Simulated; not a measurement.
Starting geometry of a relaxation of a model of amorphous silicon oxide (Si24O47), as a machine-learned potential (CHGNet) left it. It is a model cell: composition and starting density were chosen by hand, and all elements were melted together. Formal charges leave 2 electrons over.

```
O47Si24
1.0
   10.24510     0.00000     0.00000
    0.00000    10.24510     0.00000
    0.00000     0.00000    10.24510
Si O
24 47
Direct
  0.54506   0.33039   0.14937
  0.01263   0.24091   0.01288
  0.10065   0.53589   0.38849
  0.19732   0.47346   0.90550
  0.40803   0.93386   0.85188
  0.78250   0.16895   0.44758
  0.92725   0.35720   0.26893
  0.33085   0.53628   0.17284
  0.63917   0.50474   0.39749
  0.86464   0.63912   0.26792
  0.22525   0.76355   0.02526
  0.90203   0.01323   0.55685
  0.74566   0.34862   0.90377
  0.14994   0.93884   0.68313
  0.45659   0.70035   0.51721
  0.75856   0.83904   0.06439
  0.69268   0.62608   0.86897
  0.19629   0.63275   0.66155
  0.51789   0.02490   0.11974
  0.66660   0.84699   0.68614
  0.63433   0.32049   0.61573
  0.00718   0.94944   0.94372
  0.44232   0.49056   0.74564
  0.37185   0.79827   0.26083
  0.43828   0.02898   0.97864
  0.60423   0.40856   0.27510
  0.48548   0.37646   0.64670
  0.00195   0.65618   0.35089
  0.82337   0.01601   0.41243
  0.05508   0.08691   0.00990
  0.40024   0.40282   0.12621
  0.23572   0.58567   0.03247
  0.79070   0.50246   0.88977
  0.79265   0.93767   0.65118
  0.43071   0.65928   0.19665
  0.22369   0.52419   0.28634
  0.85492   0.91479   0.96279
  0.67614   0.71935   0.99648
  0.17189   0.78366   0.65451
  0.15667   0.55231   0.53527
  0.57375   0.79320   0.56384
  0.36969   0.62159   0.65613
  0.11411   0.34699   0.94291
  0.88563   0.17399   0.57442
  0.34181   0.80033   0.92321
  0.54923   0.56514   0.83057
  0.84690   0.76784   0.17699
  0.52418   0.17435   0.17535
  0.73594   0.71685   0.74741
  0.69697   0.29677   0.76048
  0.35650   0.77909   0.42043
  0.87004   0.25987   0.94631
  0.33594   0.42923   0.84473
  0.55108   0.90654   0.78420
  0.01557   0.27763   0.16563
  0.08407   0.81401   0.98415
  0.66035   0.95570   0.10880
  0.02243   0.39854   0.38952
  0.81112   0.26490   0.32448
  0.63686   0.19555   0.51486
  0.03966   0.96927   0.79175
  0.23404   0.80209   0.17898
  0.06105   0.97957   0.55440
  0.44548   0.93356   0.22995
  0.73348   0.62624   0.35771
  0.29671   0.98546   0.74286
  0.70337   0.43678   0.52784
  0.87729   0.49361   0.19689
  0.63107   0.34418   0.01568
  0.50003   0.56773   0.44603
  0.13601   0.57118   0.79557
```

Calculation: PBE, scalar-relativistic without spin-orbit coupling (plane waves to 420 eV, PAW). Sampling: the zone centre alone; Fermi-Dirac width 0.02 eV; no spin polarisation. The cell is held.

Neighbours within Si-Si 2.60 Å, Si-O 1.98 Å, O-O 1.58 Å count as bonded. Two cations that share two anions don't count as bonded, nor two that share one unless they lie closer than Si-Si 2.38 Å.

Task: What does the relaxation do?

Result: The energy falls by 32 meV/atom in 16 steps, and the largest force component goes from 0.61 to 0.023 eV/Å. The calculation finished and met its thresholds. Stress components of up to 1.4 GPa stay. Mean coordination at one set of cut-offs (metal atoms count anions alone where O, N, F or Cl are present): Si 4.00 to 3.96, O 2.04 to 2.02. A later run seeded with moments lost them.

Task: Which 6 atoms move most, and how (Å, apart from the cell's own change and a common shift)?

Result: 
```tsv
atom	dx	dy	dz
O42	-0.46	-0.80	0.10
O41	0.28	0.44	-0.49
O39	-0.04	-0.22	0.54
O40	-0.44	0.33	0.01
O43	0.00	0.02	0.51
O27	-0.13	-0.43	0.23
```
